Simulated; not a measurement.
We consider tetragonal perovskite PbTiO3, described by revPBE (plane waves, PAW).

Settings: plane-wave cutoff 520 eV, 10×10×8 k mesh (along the axes of the cell as run), Fermi–Dirac smearing 0.01 eV, no spin polarisation, scalar-relativistic PAW data made under PBE.

Energies at three volumes about the minimum:

| V (Å³/atom) | E − E_lowest (meV/atom) |
|---|---|
| 14.453 | 0.79 |
| 14.748 | 0.00 |
| 15.043 | 0.74 |

Q: Fit a parabola by hand: where is the minimum, and what is the bulk modulus?

A: Slopes: (0.00 − 0.79)/(14.748 − 14.453) = -2.678 and (0.74 − 0.00)/(15.043 − 14.748) = 2.508 meV/Å³. Curvature E″ = 2 × (2.508 − (-2.678))/(15.043 − 14.453) = 17.580 meV/Å⁶. From the middle of the first interval, the slope vanishes at V0 = 14.6005 − (-2.678)/17.580 = 14.753 Å³/atom. B = V0 E″ = 14.753 × 17.580 meV/Å³ × 0.1602 GPa per meV/Å³ = 41.6 GPa. The full Birch–Murnaghan fit to all volumes gives V0 = 14.747 Å³/atom and B0 = 41.1 GPa.

Shape and atoms are relaxed at each volume.

Note: the cell is over a tenth larger than the published one: the level's own overestimate first of all, though another phase or state, or a fault of the published cell, is possible; the bulk modulus comes from volumes at which shape and atoms were relaxed.

The program is an electronic-structure code.
